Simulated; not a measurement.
AlSb under load (zinc blende, space group F-43m, kept here at a pressure where real AlSb has turned into a denser phase), PBEsol with spin-orbit coupling, rigid bands. Condition of this run: hydrostatic pressure 10 GPa (the target of the relaxation). Band gap 0.64 eV, N_c = 2.53e19 cm⁻³ and N_v = 1.13e19 cm⁻³ at 300 K, conductivity masses of 0.336 mₑ (electrons) and 0.359 mₑ (holes). Take k_BT = 0.02585 eV.

### Question
Find the intrinsic carrier density and the intrinsic Fermi level.

### Answer
n_i = √(N_c N_v) exp(−E_g/2k_BT) = 1.69e19 × exp(−12.38) = 7.1e13 cm⁻³. The level lies (k_BT/2) ln(N_v/N_c) = -10 meV from mid-gap (positive towards the conduction band). Each 0.1 eV added to the gap lowers n_i by a factor of 6.9.

### Question
What built-in voltage has an abrupt junction with N_A = 1e16 and N_D = 1e18 cm⁻³, all dopants ionised?

### Answer
V_bi = E_g/e − (k_BT/e) ln(N_c N_v/(N_A N_D)) = 0.64 − 0.02585 × 10.26 = 0.37 V, for the computed gap.

### Question
What thermal injection velocity √(2k_BT/πm) limits a ballistic channel?

### Answer
9.28e6 cm/s for electrons and 8.98e6 cm/s for holes, a ratio of √(m_h/m_e) = 1.03, for dilute carriers and with each conductivity mass taken as that of a single isotropic band.

Rigid bands with the computed gap, which PBEsol puts too low, so n_i comes out too high and V_bi too low; masses take one relaxation time for all states.
